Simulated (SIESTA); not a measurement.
## Worked example: self-consistent single point of a sheet of ZrS2 (3 atoms in the cell) in SIESTA

Computed with SIESTA with GGA PBE, numerical atomic orbitals DZP, PseudoDojo PBE standard norm-conserving potentials (rewritten from UPF to PSML).

Input:

```
# files in the folder: Zr.psml S.psml (PseudoDojo PBE standard)
SystemName  ZrS2
SystemLabel zrs2

NumberOfAtoms                3
NumberOfSpecies              2
%block ChemicalSpeciesLabel
  1 40 Zr
  2 16 S
%endblock ChemicalSpeciesLabel
LatticeConstant              1.0 Bohr
%block LatticeVectors
     6.843389937    0.000000000    0.000000000
    -3.421696858    5.926551513    0.000000000
     0.000000000    0.000000000   32.025816023
%endblock LatticeVectors
AtomicCoordinatesFormat      Bohr
%block AtomicCoordinatesAndAtomicSpecies
     0.000000000    0.000000000   16.012908012  1
    -0.000004682    3.951036318   18.797744870  2
     3.421697760    1.975515196   13.228071153  2
%endblock AtomicCoordinatesAndAtomicSpecies

XC.functional                GGA
XC.authors                   PBE
PAO.BasisSize                DZP
PAO.EnergyShift              0.01 Ry
MeshCutoff                   400 Ry
%block kgrid.MonkhorstPack
    6   0   0  0.0
    0   6   0  0.0
    0   0   1  0.0
%endblock kgrid.MonkhorstPack
OccupationFunction           MP
OccupationMPOrder            0
ElectronicTemperature        580.23 K

MaxSCFIterations             150
SCF.Mixer.Method             Broyden
SCF.Mixer.Weight             0.2
SCF.Mixer.History            8
SCF.DM.Tolerance             1.0E-04
Diag.ParallelOverK           true
WriteForces                  true
```

The program printed (abridged):

```
reinit: Reading from file input.fdf

reinit: System Name: ZrS2
reinit: System Label: zrs2

coor:   Atomic-coordinates input format  =     Cartesian coordinates
coor:                                            (in Bohr units)

siesta: Atomic coordinates (Bohr) and species
siesta:      0.00000   0.00000  16.01291  1        1
siesta:     -0.00000   3.95104  18.79774  2        2
siesta:      3.42170   1.97552  13.22807  2        3

siesta: System type = slab

initatomlists: Number of atoms, orbitals, and projectors:      3    45    54

siesta: ******************** Simulation parameters ****************************
redata: Spin configuration                          = none
redata: Time-Reversal Symmetry                      = T
redata: Number of Atomic Species                    =        2
redata: Mesh Cutoff                                 =   400.0000 Ry
redata: Net charge of the system                    =     0.0000 |e|
redata: Min. number of SCF Iter                     =        0
redata: Max. number of SCF Iter                     =      150
redata: SCF convergence failure will abort job
redata: SCF mix quantity                            = Hamiltonian
redata: Mix DM or H after convergence               =   F
redata: Recompute H after scf cycle                 =   F
redata: Mix DM in first SCF step                    =   T
redata: No kicks to SCF
redata: DM Mixing Weight for Kicks                  =     0.5000
redata: Require Harris convergence for SCF          =   F
redata: Harris energy tolerance for SCF             =     0.000100 eV
redata: Require DM convergence for SCF              =   T
redata: DM tolerance for SCF                        =     0.000100
redata: Require EDM convergence for SCF             =   F
redata: EDM tolerance for SCF                       =     0.001000 eV
redata: Require H convergence for SCF               =   T
redata: Hamiltonian tolerance for SCF               =     0.001000 eV
redata: Require (free) Energy convergence for SCF   =   F
redata: (free) Energy tolerance for SCF             =     0.000100 eV
redata: Using DFT-D3 dispersion                     =   F
redata: Using Saved Data (generic)                  =   F
redata: Method of Calculation                       = Diagonalization
redata: Electronic Temperature                      =   580.2300 K
redata: Number of TDED substeps                     =        3
redata: Dynamics option                             = Single-point calculation
redata: Save all siesta data in one NC              =   F
redata: ***********************************************************************

%block SCF.Mixers
  Broyden
%endblock SCF.Mixers

%block SCF.Mixer.Broyden
  # Mixing method
  method broyden

  # Mixing options
  weight 0.2000
  weight.linear 0.2000
  weight.prime 0.2000
  history 8
%endblock SCF.Mixer.Broyden

DM_history_depth set to one: no extrapolation allowed by default for geometry relaxation
Size of DM history Fstack: 1
Total number of electrons:    24.000000
Total ionic charge:    24.000000

* ProcessorY, Blocksize:    1  46

* Orbital distribution balance (max,min):    45    45

k-point displ. along   1 input, could be:     0.00    0.50
k-point displ. along   2 input, could be:     0.00    0.50
 Kpoints in:           24 . Kpoints trimmed:           22

siesta: k-grid: Number of k-points = 22
siesta: k-points from Monkhorst-Pack grid
siesta: k-cutoff (effective) =     8.474 Ang
siesta: k-point supercell and displacements
siesta: k-grid:     6     0     0      0.000
siesta: k-grid:     0     6     0      0.000
siesta: k-grid:     0     0     1      0.000

diag: Algorithm                                     = D&C
diag: Parallel over k                               =   F
diag: Use parallel 2D distribution                  =   F
diag: Parallel block-size                           = 46
diag: Parallel distribution                         =     1 x     1
diag: Used triangular part                          = Lower
diag: Absolute tolerance                            =  0.100E-15
diag: Orthogonalization factor                      =  0.100E-05
diag: Memory factor                                 =  1.0000

superc: Internal auxiliary supercell:     7 x     7 x     1  =      49
superc: Number of atoms, orbitals, and projectors:    147   2205   2646

                        Single-point calculation

superc: Internal auxiliary supercell:     7 x     7 x     1  =      49
superc: Number of atoms, orbitals, and projectors:    147   2205   2646

outcell: Unit cell vectors (Ang):
        3.621366    0.000000    0.000000
       -1.810684    3.136196    0.000000
        0.000000    0.000000   16.947332

outcell: Cell vector modules (Ang)   :    3.621366    3.621367   16.947332
outcell: Cell angles (23,13,12) (deg):     90.0000     90.0000    120.0000
outcell: Cell volume (Ang**3)        :    192.4762
new_DM -- step:     1
Initializing Density Matrix...

Attempting to read DM from file... Failed...
DM filled with atomic data:

InitMesh: MESH = 40 x 40 x 216 = 345600
InitMesh: Mesh cutoff (required, used) =   400.000   448.959 Ry

stepf: Methfessel-Paxton step function
       Using Hermite-Gauss polynomials of order  0

        iscf     Eharris(eV)        E_KS(eV)     FreeEng(eV)     dDmax    Ef(eV) dHmax(eV)
   scf:    1    -1972.799682    -1977.030126    -1977.030126  1.689000 -4.028634  9.703572
   scf:    2    -1980.070242    -1978.975350    -1978.975350  0.099698 -5.328416  3.015386
   scf:    3    -1979.393588    -1979.236731    -1979.236731  0.044959 -5.319346  0.755424
   scf:    4    -1979.328332    -1979.294498    -1979.294498  0.030552 -5.016817  0.505487
   scf:    5    -1979.246456    -1979.281171    -1979.281171  0.033758 -5.351622  0.790816
   scf:    6    -1979.297534    -1979.298369    -1979.298369  0.014328 -5.201959  0.132903
   scf:    7    -1979.297530    -1979.298499    -1979.298499  0.003630 -5.241940  0.101054
   scf:    8    -1979.298933    -1979.298768    -1979.298768  0.001148 -5.230552  0.031133
   scf:    9    -1979.298788    -1979.298779    -1979.298779  0.000134 -5.230186  0.027220
   scf:   10    -1979.298810    -1979.298801    -1979.298801  0.000436 -5.226019  0.002355
   scf:   11    -1979.298802    -1979.298802    -1979.298802  0.000056 -5.225814  0.000666

SCF Convergence by DM+H criterion
max |DM_out - DM_in|         :     0.0000561228
max |H_out - H_in|      (eV) :     0.0006663545
SCF cycle converged after 11 iterations

Using DM_out to compute the final energy and forces

siesta: E_KS(eV) =            -1979.2988

siesta: E_KS - E_eggbox =     -1979.2988

siesta: Atomic forces (eV/Ang):
     1   -0.000000   -0.000000    0.000000
     2    0.000014   -0.000010    0.131363
     3   -0.000014    0.000010   -0.131363
   Tot   -0.000000   -0.000000    0.000000
   Max    0.131363
   Res    0.061925    sqrt( Sum f_i^2 / 3N )
   Max    0.131363    constrained

Stress tensor Voigt[x,y,z,yz,xz,xy] (kbar):       -7.32       -7.32       -3.21        0.00       -0.00        0.00
(Free)E + p*V (eV/cell)    -1978.5840
Target enthalpy (eV/cell)    -1979.2988

siesta: Program's energy decomposition (eV):
siesta: Ebs     =      -472.291036
siesta: Eions   =      3201.076524
siesta: Ena     =       813.324661
siesta: Ekin    =       600.906900
siesta: Enl     =       228.174855
siesta: Eso     =         0.000000
siesta: Edftu   =         0.000000
siesta: DEna    =        22.407966
siesta: DUscf   =         0.719519
siesta: DUext   =         0.000000
siesta: Ex      =      -408.454424
siesta: Ec      =       -35.301754
siesta: Exc     =      -443.756178
siesta: Eharris =     -1979.298802
siesta: Etot    =     -1979.298802
siesta: FreeEng =     -1979.298802

siesta: Atomic forces (eV/Ang):
siesta:      1   -0.000000   -0.000000    0.000000
siesta:      2    0.000014   -0.000010    0.131363
siesta:      3   -0.000014    0.000010   -0.131363
siesta: ----------------------------------------
siesta:    Tot   -0.000000   -0.000000    0.000000

siesta: Stress tensor (static) (eV/Ang**3):
siesta:    -0.004570    0.000000   -0.000000
siesta:     0.000000   -0.004569    0.000000
siesta:    -0.000000    0.000000   -0.002002

siesta: Cell volume =        192.476164 Ang**3

siesta: Pressure (static):
siesta:                Solid            Molecule  Units
siesta:           0.00004045          0.00003314  Ry/Bohr**3
siesta:           0.00371364          0.00304319  eV/Ang**3
siesta:           5.94990286          4.87572736  kBar

siesta: Electric dipole (a.u.)  =   -0.000000    0.000000   -0.000000
siesta: Electric dipole (Debye) =   -0.000000    0.000000   -0.000000
```

The run converged in 11 iterations.

The starting cell was generated: these elements placed on a structure prototype, without a prior relaxation; it need not be a known phase or ordering of this composition. Its lattice was rescaled in the plane by a random factor within 2.5 % of one. Values carry the incompleteness of an atom-centred basis.
